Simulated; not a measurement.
The parent structure is Mg$_{3}$Sb$_{2}$ (space group P-3m1, No. 164).

```cif
data_Mg3Sb2
_chemical_formula_sum 'Sb2 Mg3'
_space_group_name_H-M_alt 'P-3m1'
_space_group_IT_number 164
_space_group_name_Hall '-P 3 2"'
_cell_length_a 4.56691
_cell_length_b 4.56691
_cell_length_c 7.24702
_cell_angle_alpha 90.000
_cell_angle_beta 90.000
_cell_angle_gamma 120.000
loop_
_atom_site_label
_atom_site_type_symbol
_atom_site_symmetry_multiplicity
_atom_site_Wyckoff_symbol
_atom_site_fract_x
_atom_site_fract_y
_atom_site_fract_z
_atom_site_occupancy
Sb1 Sb 2 d 0.33333 0.66667 0.22875 1
Mg1 Mg 1 a 0.00000 0.00000 0.00000 1
Mg2 Mg 2 d 0.66667 0.33333 0.36646 1
```

Levels (PAW): r2SCAN (500 eV, no spin-orbit coupling); HSE06 (420 eV, without spin-orbit coupling).

The geometry is relaxed with r2SCAN.

```
Item              Result
---------------  -------
r2SCAN band gap  0.61 eV
```

With HSE06 at the same geometry, the band gap goes up by 0.07 eV (0.61 eV → 0.68 eV).

Single points use the geometry relaxed with r2SCAN. HSE06 gaps are upper bounds (no full band path). Spin-orbit coupling, missing from the scalar runs, can matter with Sb. No phonon test of stability was made.
